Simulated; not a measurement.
## GeTe: response to strain

Consider GeTe (space group R3m, No. 160; layered).

```yaml
crystal:
  lattice:
    - [2.09351, 1.20869, 3.68680]
    - [-2.09351, 1.20869, 3.68680]
    - [0.00000, -2.41737, 3.68680]
  atoms:
    - { symbol: Ge, position: [0.23184, 0.23184, 0.23184] }
    - { symbol: Te, position: [0.76816, 0.76816, 0.76816] }
```

Cartesian axes are those of the cell as printed.

Strains are applied to the cell and any free atomic positions relax; under stress the whole cell relaxes.

Method: r2SCAN (PAW, scalar-relativistic without spin-orbit coupling).

Notes on the quantities. energy relative to the base: free energy F; pressure: mean of the normal stresses, compression positive.

| variant | energy relative to the base | pressure | volume per atom |
|---|---|---|---|
| base | 0 meV/atom | 0.0 GPa | 27.99 Å³ |
| isotropic strain −5.25 % | +95 meV/atom | 8.4 GPa | 23.81 Å³ |
| isotropic strain −1.34 % | +5.4 meV/atom | 1.61 GPa | 26.88 Å³ |
| uniaxial strain ε_xx = −2.08 % | +3.7 meV/atom | 0.97 GPa | 27.40 Å³ |
| uniaxial strain ε_yy = +1.34 % | +1.4 meV/atom | -0.55 GPa | 28.36 Å³ |
| uniaxial strain ε_yy = +1.44 % | +1.6 meV/atom | -0.59 GPa | 28.39 Å³ |
| tensor shear ε_xz = +1.65 % | +2.6 meV/atom | 0.11 GPa | 27.98 Å³ |
| uniaxial stress, 0.5 GPa compression along z | +0.7 meV/atom | – | 27.65 Å³ |

A case with no gap was solved on a k-mesh chosen for an insulator, which is coarse for it. Beyond what the load breaks, stability against distortions was not tested. The final runs are not spin-polarised. No dispersion term is included, though the crystal is made of layers, chains or molecules, so its spacings can come out too wide.
